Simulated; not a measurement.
Input and output of a self-consistent single point for CsMg6Ti (P4/mmm, 8 atoms in the cell) (unnamed code)

Method of the run: PBEsol, PAW files made with PBE (plane waves; the unnamed code).

This input was run:

Unnamed-code input:
```yaml
# CsMg6Ti
crystal:
  lattice:
    - [8.003440, 0.000000, 0.000000]
    - [0.000000, 8.003440, 0.000000]
    - [0.000000, 0.000000, 3.428060]
  atoms:
    - { symbol: Cs, position: [0.500000, 0.500000, 0.500000] }
    - { symbol: Mg, position: [0.000000, 0.500000, 0.500000] }
    - { symbol: Mg, position: [0.500000, 0.000000, 0.500000] }
    - { symbol: Mg, position: [0.792190, 0.207810, 0.000000] }
    - { symbol: Mg, position: [0.207810, 0.792190, 0.000000] }
    - { symbol: Mg, position: [0.792190, 0.792190, 0.000000] }
    - { symbol: Mg, position: [0.207810, 0.207810, 0.000000] }
    - { symbol: Ti, position: [0.000000, 0.000000, 0.500000], spin: 1.0 }
basis:
  ecutwfc: 420.0 eV
kpoints:
  mp_grid:
    grid: [3, 3, 7]
hamiltonian:
  xc: pbesol
  pseudopotentials:
    paw: { folder: ./paw }
    kind: paw
magnetization:
  spin_polarized: true
scf:
  occupations:
    method: gaussian
    width: 0.05 eV
output:
  forces: true
  eigenvalues: true
  stress: true
```

Output (repeated stretches shortened):

```
WARN dft: RAYON_NUM_THREADS=1 ignored (pool sized by the plan → 1); use --threads N
Pseudopotentials: kind: paw
Pseudopotential: Cs, paw, valence charge 9
Pseudopotential: Mg, paw, valence charge 10
Pseudopotential: Ti, paw, valence charge 12
Crystal: 8 atoms, lattice volume = 219.585 Å³
Basis set: ecut = 420 eV, 4331 PW (Γ), exchange–correlation on 108×108×48 points (8 copies of the dense FFT grid, shifted against one another)
Bands: 50, of which v1, the nominal top of the filled ones, is band 41 counted from 1 (40 counted from 0)
Symmetry: 16 space group operations
Space group: P4/mmm (ITA 123), of the structure as read, at distance tolerance 6.0e-5 Å
Magnetic group: BNS 123.339 (UNI 999), of the structure as read, at distance tolerance 6.0e-5 Å
k-points: 12 of 63
PAW frozen core: Cs, regenerated for the run's functional, and the local potential with it
PAW frozen core: Mg, regenerated for the run's functional, and the local potential with it
PAW frozen core: Ti, regenerated for the run's functional, and the local potential with it
Initial density: superposition of atomic densities (chi_scale 0.1, normalization cell, long waves kept (reshape's long-wave potential 0.02 eV rms))
Starting moments: Σ|m| = 1 μB on 1 of 8 sites
Initial wavefunctions: pseudopotential atomic-orbital guess
Eigensolver: davidson
Functional: x = pbesol(κ = 0.804, μ = 0.12345679012345678), c = pbesol(β = 0.046)
SCF iter   1: F=—  HF=-19530.510241 eV  |F-HF|=—  |Δ(HF+E_count)|=         —  Δρ=1.33e-2 (↑1.33e-2 ↓1.05e-2)  dr2=2.69e0  dr2_m=4.67e-2  M=0.998 μB ∫|m|=1.017 μB  β_m=0.30  ethr=3.10e-3  ⟨swp⟩=9.9  Hψ=5649  notcnv=0
Mixer restart at iter 1: flushing history
all-band conjugate gradients solve this SCF's bands
preconditioner: auto → Resta (q_TF=auto, 2.310 Å⁻¹)
spin=Collinear: Resta preconditioning applied to the charge; magnetization (m = ρ↑ − ρ↓) channel mixes plain (no charge-response kernel on spin).
SCF iter   2: F=—  HF=-19530.130099 eV  |F-HF|=—  |Δ(HF+E_count)|=   3.80e-1  Δρ=8.91e-3 (↑8.91e-3 ↓7.53e-3)  dr2=1.52e0  dr2_m=1.05e-2  M=1.132 μB ∫|m|=1.155 μB  β_m=0.65  ethr=3.10e-3  ⟨swp⟩=2.0  Hψ=1531  notcnv=0  defer=56
SCF iter   3: F=—  HF=-19529.774913 eV  |F-HF|=—  |Δ(HF+E_count)|=   3.55e-1  Δρ=6.04e-3 (↑3.61e-3 ↓6.04e-3)  dr2=8.51e-2  dr2_m=3.95e-2  M=1.922 μB ∫|m|=1.935 μB  β_m=0.79  ethr=1.87e-3  ⟨swp⟩=3.0  Hψ=1625  notcnv=0  defer=70
SCF iter   4: F=—  HF=-19529.786346 eV  |F-HF|=—  |Δ(HF+E_count)|=   1.14e-2  Δρ=6.02e-3 (↑6.02e-3 ↓2.37e-3)  dr2=6.66e-2  dr2_m=3.23e-2  M=2.174 μB ∫|m|=2.195 μB  β_m=0.89  ethr=1.05e-4  ⟨swp⟩=3.2  Hψ=2507  notcnv=0  defer=69
SCF iter   5: F=—  HF=-19529.795340 eV  |F-HF|=—  |Δ(HF+E_count)|=   8.99e-3  Δρ=2.25e-3 (↑2.21e-3 ↓2.25e-3)  dr2=1.33e-2  dr2_m=7.82e-3  M=2.460 μB ∫|m|=2.490 μB  β_m=0.77  ethr=8.22e-5  ⟨swp⟩=3.1  Hψ=2306  notcnv=0  defer=69
SCF iter   6: F=—  HF=-19529.790351 eV  |F-HF|=—  |Δ(HF+E_count)|=   4.99e-3  Δρ=5.76e-4 (↑3.93e-4 ↓5.76e-4)  dr2=1.00e-3  dr2_m=3.81e-4  M=2.433 μB ∫|m|=2.462 μB  β_m=0.88  ethr=1.64e-5  ⟨swp⟩=2.1  Hψ=2324  notcnv=0  defer=69
SCF iter   7: F=—  HF=-19529.790403 eV  |F-HF|=—  |Δ(HF+E_count)|=   5.23e-5  Δρ=2.23e-4 (↑1.52e-4 ↓2.23e-4)  dr2=1.58e-4  dr2_m=5.56e-5  M=2.435 μB ∫|m|=2.464 μB  β_m=0.94  ethr=1.24e-6  ⟨swp⟩=2.0  Hψ=1721  notcnv=0  defer=69
SCF iter   8: F=—  HF=-19529.790530 eV  |F-HF|=—  |Δ(HF+E_count)|=   1.26e-4  Δρ=1.02e-4 (↑1.02e-4 ↓7.43e-5)  dr2=1.40e-5  dr2_m=1.42e-5  M=2.456 μB ∫|m|=2.486 μB  β_m=0.97  ethr=1.95e-7  ⟨swp⟩=2.0  Hψ=1815  notcnv=0  defer=69
SCF iter   9: F=—  HF=-19529.790545 eV  |F-HF|=—  |Δ(HF+E_count)|=   1.54e-5  Δρ=1.41e-5 (↑1.41e-5 ↓8.72e-6)  dr2=4.82e-7  dr2_m=2.00e-7  M=2.460 μB ∫|m|=2.491 μB  β_m=0.99  ethr=1.73e-8  ⟨swp⟩=2.0  Hψ=1799  notcnv=0  defer=69
SCF iter  10: F=—  HF=-19529.790545 eV  |F-HF|=—  |Δ(HF+E_count)|=   2.18e-7  Δρ=6.89e-6 (↑6.89e-6 ↓1.83e-6)  dr2=3.02e-7  dr2_m=1.77e-8  M=2.461 μB ∫|m|=2.492 μB  β_m=0.99  ethr=5.95e-10  ⟨swp⟩=2.1  Hψ=2044  notcnv=0  defer=69
SCF iter  11: F=—  HF=-19529.790545 eV  |F-HF|=—  |Δ(HF+E_count)|=   2.29e-8  Δρ=1.41e-6 (↑1.41e-6 ↓5.81e-7)  dr2=5.24e-9  dr2_m=9.46e-10  M=2.461 μB ∫|m|=2.492 μB  β_m=0.94  ethr=3.73e-10  ⟨swp⟩=2.0  Hψ=1354  notcnv=0  defer=69
SCF iter  12: F=-19529.790545 eV  HF=-19529.790545 eV  |F-HF|=1.54e-8  |Δ(HF+E_count)|=   1.26e-9  Δρ=1.44e-6 (↑1.44e-6 ↓3.30e-7)  dr2=1.62e-8  dr2_m=7.24e-10  M=2.461 μB ∫|m|=2.492 μB  ethr=6.47e-12  ⟨swp⟩=9.0  Hψ=4513  notcnv=0
SCF 1 converged in 12 iterations: F = -19529.790545 eV  dr2 = 1.62e-8
SCF converged after 12 iterations
Magnetization: 2.4607 μB (41.7304 up, 39.2696 down)
Absolute magnetization: 2.4905 μB (∫|ρ↑−ρ↓|, with the PAW one-centre terms)
Spin contamination: 0.0703 ħ² per cell (⟨S²⟩ above its minimum at these occupations)
Per-site moments (μB) at R_I (Å): [(0.03764593286865758, 1.41407475), (0.03608835615171017, 1.3788126918908263), (0.03608835615170905, 1.3788126918908263), (0.04216984615355307, 1.2005332682358656), (0.042169846153552806, 1.2005332682358656), [...]
Free energy (F): -19529.790545 eV
Harris-Foulkes:  -19529.790545 eV  (|F-HF|=1.54e-8)
Internal energy: -19529.781372 eV  (E = F + TS)
E sigma→0 (E₀):  -19529.785958 eV
Entropy (-TS):   -0.009173 eV (-1.147 meV/atom)
Fermi energy:    5.798472 eV
--- Per-component energies (eV) ---
  E_band       = -2418.924085
  E_kinetic    = 838.145653
  E_local      = -12667.312360  (includes V_loc(G=0)·N_el)
  E_nonlocal   = 1265.238914
  E_hartree    = 4533.100585
  E_xc         = -444.501552
  E_vxc        = -478.399862  (∫ρ·V_xc dr)
  E_paw        = -7737.315206  (= ΣΔE_a)
  E_vpaw       = -442.790249  (= ΣTr[D̂ρ^β])
  E_aug_tail   = -0.000945  (compensation charges beyond the density's cutoff)
  E_ewald      = -5317.773182
  E_core_change = 0.636722  (= ΣΔE_core)
  E_smearing   = -0.009173  (= −TS)
  E_closure    = 0.000000  (closes the sum)
  Σ components = -19529.790545   (vs F -19529.790545, Δ=0.00e0)
--- Forces (eV/Å), atoms counted from 1 ---
  atom   1  Cs     0.00000000     0.00000000     0.00000000
  atom   2  Mg     0.00000000     0.00000000     0.00000000
  atom   3  Mg    -0.00000000     0.00000000     0.00000000
  atom   4  Mg     0.01429784    -0.01429784     0.00000000
  atom   5  Mg    -0.01429784     0.01429784     0.00000000
  atom   6  Mg     0.01429784     0.01429784     0.00000000
  atom   7  Mg    -0.01429784    -0.01429784     0.00000000
  atom   8  Ti    -0.00000000     0.00000000     0.00000000
  max |Σ_I F_I| component: 6.94e-18 eV/Å
--- Stress (GPa, compression-positive) ---
       -0.832829       0.000000       0.000000
        0.000000      -0.832829       0.000000
        0.000000       0.000000      -1.267371
  P = ⅓ Tr σ = -0.9777 GPa (-9.777 kbar)
  The stress holds the Pulay correction. Without it, at fixed plane waves, as pw.x and ABINIT print it: P = -0.9834 GPa
--- Band table (eV; the first three rows and the last of 24) ---
  k-point 0 ↑: bands = ["-70.0616", "-70.0616", "-69.6972", "-69.6969", "-69.6969", "-69.6967", "-51.3253", "-37.0101", "-37.0101", "-37.0032", "-37.0032", "-36.9920", "-36.9920", "-36.6600", "-36.6576", "-36.6576", "-36.6541", "-36.6393", [...]
  k-point 1 ↑: bands = ["-70.0615", "-70.0615", "-69.6971", "-69.6969", "-69.6969", "-69.6966", "-51.3243", "-37.0100", "-37.0100", "-37.0045", "-37.0045", "-36.9919", "-36.9919", "-36.6600", "-36.6574", "-36.6574", "-36.6540", "-36.6391", [...]
  k-point 2 ↑: bands = ["-70.0614", "-70.0614", "-69.6970", "-69.6967", "-69.6967", "-69.6965", "-51.3221", "-37.0097", "-37.0097", "-37.0075", "-37.0075", "-36.9916", "-36.9916", "-36.6599", "-36.6571", "-36.6571", "-36.6537", "-36.6388", [...]
  k-point 11 ↓: bands = ["-70.0563", "-70.0563", "-69.6895", "-69.6892", "-69.6892", "-69.6890", "-50.1692", "-37.0046", "-37.0046", "-36.9999", "-36.9999", "-36.9883", "-36.9882", "-36.6444", "-36.6418", "-36.6418", "-36.6384", "-36.6351", [...]
```

The run converged in 12 iterations.

The starting cell comes from a database of computed structures (which also holds hypothetical and non-ambient phases and stackings), without a prior relaxation at this level. With one magnetic atom in the cell only a parallel order is possible. The unnamed code's pressure includes its estimate of the finite-basis (Pulay) stress.
